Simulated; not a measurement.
Structures of equal composition on the (111) surface of fcc Rh: a layer of V in place of the second plane; a layer of V in place of the third plane. The slabs share one bottom face, and each structure is named by its start. These are constructed structures in small cells; real faces may alloy, dewet or reconstruct in larger ones, and not all known structures of the face are among them. Slabs of about 11 Å, Fermi-Dirac smearing of 0.1 eV. Bottom of the slabs: a bare face, its two planes held. Relaxed from the named starts with such symmetry as they have, on meshes of like density; energies extrapolated to zero smearing; spin only where a row says so; no spin-orbit coupling, no U. Brackets mark spin-polarised runs, whose order is one that fits the cell.

Method: PBE (plane waves to 420 eV, PAW).

Question: Order them by energy per 1x1 cell (lowest first) at the level PBE.

Answer: a layer of V in place of the second plane (0.000 eV [spin start, no net moment]), a layer of V in place of the third plane (0.526 eV [spin start, no net moment])
